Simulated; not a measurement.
Cl on the 1x1 (111) surface of fcc Al, one in a 1x1 cell, started at the site 'hollow Al-Al-Al over Al at depth 2.3 Å'

Computed with PBE (plane waves to 420 eV, PAW).

Model: 5-atom slab, 7.0 Å thick at the start under the adsorbate (thin: gaps and levels are the slab's own), 12x12x1 mesh, Fermi-Dirac 0.1 eV, dipole correction, 2 atoms held, the rest relaxed; held to the start's symmetry, so lower structures may exist; no spin, no spin-orbit, no U, no dispersion correction. At the end it is bonded to 3 Al. In PBE this state lies 0.05 eV over the lowest of the starts that converged ('hollow Al-Al-Al over Al at depth 4.6 Å').

adsorption energy against ½ Cl2(g): -0.83 eV
work function of the top face: 4.57 eV
change of the work function: 0.53 eV
change of the step from the bottom to the top vacuum level, against the clean slab: 0.44 eV
energy released by relaxation: 0.21 eV
height of the binding atom over the mean of the host atoms within 0.3 Å of the top one: 1.769 Å
nearest host atoms of the binding atom: three Al at 2.42 Å
largest move of a host atom: 0.05 Å
cost: about 11 core-seconds (a rough figure)

A negative adsorption energy means that the adsorbate is more stable on the surface than in its reference.
